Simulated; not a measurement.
# Alloy series in GaAs

The reference is GaAs in the zinc blende structure (space group F-43m, No. 216; a = 5.6590 Å).

The other end (x = 1) is AlAs in the zinc blende structure (space group F-43m, No. 216): 22.84 Å³/atom, gap 1.34 eV.

Al replaces a fraction x of Ga; each row is one arrangement (x, atoms in the cell, starting space group or random), fully relaxed.

All numbers come from PBEsol/PAW, spin-orbit coupling left out.

Notes on the quantities. bowing parameter b of this ordering: Eg = [1−x] Eg[0] + x Eg[1] − b x [1−x]; deviation of the volume from the linear: Vegard-type) interpolation.

```json
[
 {"case": "x(Al) = 0.25, 8 atoms, P-43m", "mixing energy": "+3 meV/atom", "bowing parameter b of this ordering": "-0.5 eV", "deviation of the volume from the linear": "0.0 %"},
 {"case": "x(Al) = 0.25, 8 atoms, Cm", "mixing energy": "+3 meV/atom", "bowing parameter b of this ordering": "-0.2 eV", "deviation of the volume from the linear": "0.0 %"},
 {"case": "x(Al) = 0.333, 6 atoms, P3m1", "mixing energy": "+2 meV/atom", "bowing parameter b of this ordering": "0.0 eV", "deviation of the volume from the linear": "0.0 %"},
 {"case": "x(Al) = 0.5, 8 atoms, Cm", "mixing energy": "+4 meV/atom", "bowing parameter b of this ordering": "-1.0 eV", "deviation of the volume from the linear": "+0.1 %"},
 {"case": "x(Al) = 0.75, 8 atoms, P-4m2", "mixing energy": "+3 meV/atom", "bowing parameter b of this ordering": "-1.2 eV", "deviation of the volume from the linear": "0.0 %"}
]
```

Each cell is one ordered arrangement of few atoms, which overstates ordering effects compared with a random alloy. Whether these cells are dynamically stable was not tested.
